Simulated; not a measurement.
The slab is C(111) 1x1 surface, 12 top atoms, 3 bilayers, bottom bilayer H-capped and fixed, every top atom capped by H; cell 7.5 x 8.7 Å; two neighbouring H replaced by NH2; about 5 Å thick over the host's atoms, 36 atoms held. The numbers are results of PBE-D3(BJ) (plane waves to 420 eV, PAW), not measurements. k mesh 2 x 1 x 1. The slab states were run without spin polarisation. Results hold for this slab, coverage and mesh. All energies are electronic energies at 0 K, without vibrations. Each state was relaxed from one prepared geometry.

One SiH4 a cell is brought to C(111):H with two NH2. Relaxed result near the molecule:

```
atom     x (Å)  y (Å)   z (Å)
------  ------  -----  ------
H(29)   -0.028  4.367   7.813
H(30)    1.230  6.565   7.806
H(93)   -1.254  6.530   7.806
H(95)    1.848  3.884   8.645
H(96)    2.611  5.355   8.582
N(97)    1.184  2.164   8.247
H(98)    2.057  1.805   8.631
Si(a0)   0.354  4.635  11.395
H(a1)   -0.190  5.178  10.116
H(a2)   -0.761  4.076  12.214
H(a3)    1.349  3.563  11.106
H(a4)    1.017  5.735  12.156
```

Task: What is the adsorption energy against the free SiH4 and the slab before, and how much of it is dispersion?

Result: -0.16 eV (negative: bound); the D3 term gives -0.17 eV of it. Its closest contacts to the rest of the cell: H(a1)...H(29) 2.45 Å, H(a3)...H(95) 2.53 Å, H(a1)...H(95) 2.83 Å.
